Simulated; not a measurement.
Take SiO2 in the CdI2 type structure (space group P-3m1, No. 164; a = 2.670 Å, c = 4.509 Å) as the base.

The change: Pb takes the place of Si on all its sites, then cell and atoms are relaxed.

Levels (PAW): PBEsol-D3(BJ) (420 eV, scalar-relativistic without spin-orbit coupling); r2SCAN (500 eV, scalar-relativistic without spin-orbit coupling).

The geometry is relaxed with PBEsol-D3(BJ).

| Property | Result |
|---|---|
| PBEsol-D3(BJ) lowest conduction level above the VBM at special points | Γ 0.22 eV; A 2.25 eV; L 3.16 eV; M 3.35 eV |
| PBEsol-D3(BJ) width of the top valence band | 0.97 eV |

Task: Predict the lowest conduction level above the VBM at special points and width of the top valence band from r2SCAN.

Result: The lowest conduction level above the VBM at special points goes from Γ 0.22 eV; A 2.25 eV; L 3.16 eV; M 3.35 eV to Γ 0.52 eV; A 2.53 eV; L 3.59 eV; M 3.79 eV; the width of the top valence band hardly moves (0.97 eV against 0.98 eV).

Higher levels are single points at the geometry relaxed with the first level. With Pb present, leaving out spin-orbit coupling can shift gaps and masses markedly. A substituted structure can be a hypothetical phase: it was relaxed in the symmetry of its start and not tested for stability.
